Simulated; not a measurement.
Pair distribution function (Hf-O) of HfO2, cell Hf32O64, first heated far above this temperature, then brought to it, below the measured melting point (supercooled) [in the run: it was liquid; mean temperature 2778 K (target 2740 K); density 7.61 g/cm³, volume +40 % from the start crystal's; mean pressure 1.2 GPa against a target of 0; Γ point only, which a denser mesh shifts by 0.0 GPa in pressure and 0.01 eV/Å in forces], from MD at 2778 K. The numbers are results of PBE (plane waves, PAW), not measurements. Volume per atom 15.32 Å³, mean pressure 1.2 GPa.

```
r (Å) | g(r)
     1.22 |  0.00
     1.30 |  0.00
     1.38 |  0.00
     1.46 |  0.00
     1.54 |  0.00
     1.62 |  0.00
     1.70 |  0.07
     1.78 | ##### 0.77
     1.86 | ################ 2.55
     1.94 | ########################### 4.41
     2.02 | ############################## 4.86
     2.10 | ########################## 4.18
     2.18 | #################### 3.28
     2.26 | ############## 2.26
     2.34 | ########## 1.56
     2.42 | ####### 1.11
     2.50 | ##### 0.82
     2.58 | #### 0.65
     2.66 | ### 0.48
     2.74 | ### 0.43
     2.82 | ## 0.36
     2.90 | ## 0.35
     2.98 | ## 0.33
     3.06 | ## 0.33
     3.14 | ## 0.31
     3.22 | ## 0.39
     3.30 | ## 0.38
     3.38 | ### 0.46
     3.46 | ### 0.48
     3.54 | ### 0.52
     3.62 | #### 0.60
     3.70 | #### 0.69
     3.78 | ##### 0.78
     3.86 | ##### 0.88
     3.94 | ###### 0.97
     4.02 | ###### 0.98
     4.10 | ####### 1.12
     4.18 | ####### 1.15
     4.26 | ######## 1.23
     4.34 | ######## 1.30
     4.42 | ######## 1.32
     4.50 | ######### 1.38
     4.58 | ######## 1.37
     4.66 | ######### 1.38
     4.74 | ######### 1.38
     4.82 | ######## 1.32
     4.90 | ######## 1.25
     4.98 | ####### 1.17
     5.06 | ####### 1.12
     5.14 | ###### 1.05
     5.22 | ####### 1.06
     5.30 | ###### 1.02
     5.38 | ###### 0.98
     5.46 | ###### 0.93
     5.54 | ###### 0.95
     5.62 | ###### 0.90
```

Question: From these data, give where the first shell ends and the number of neighbours in it.

Answer: first minimum near 3.1 Å (g down to about 0.32); 6.0 O round each Hf and 3.0 Hf round each O in the shell, from n = 4πρ∫r²g(r)dr.
